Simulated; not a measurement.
Consider W in the bcc (W type) structure (space group Im-3m, No. 229; a = 3.184 Å; relaxed with 0.1 eV smearing). Axes: x, y, z lie along the cube axes.

The values are results of PBE (plane waves to 420 eV, PAW, no spin-orbit coupling), earlier PAW set, not measurements.

The change: the cell is compressed by 5.87 % along y with no lateral relaxation, atoms relaxed at fixed cell.

Question: Predict the stress tensor and what it implies for the stiffness.

Answer: Stress of the strained cell less that of the base (GPa, compression positive):
```
   13.9     0.0     0.0
    0.0    36.5     0.0
    0.0     0.0    13.9
```

Then −Δσ_ii/ε with ε = -0.0587 gives secant stiffness values (nonlinear terms included at this strain): C22 ≈ 622 GPa, C12 ≈ 237 GPa and C23 ≈ 237 GPa.

As a check, the harmonic strain energy −½ V₀ Δσ:ε is 110 meV/atom; the computed energy rise is 101 meV/atom.

Whether these cells are dynamically stable was not tested. All final runs are without spin polarisation.

The program is a code for electronic structure.
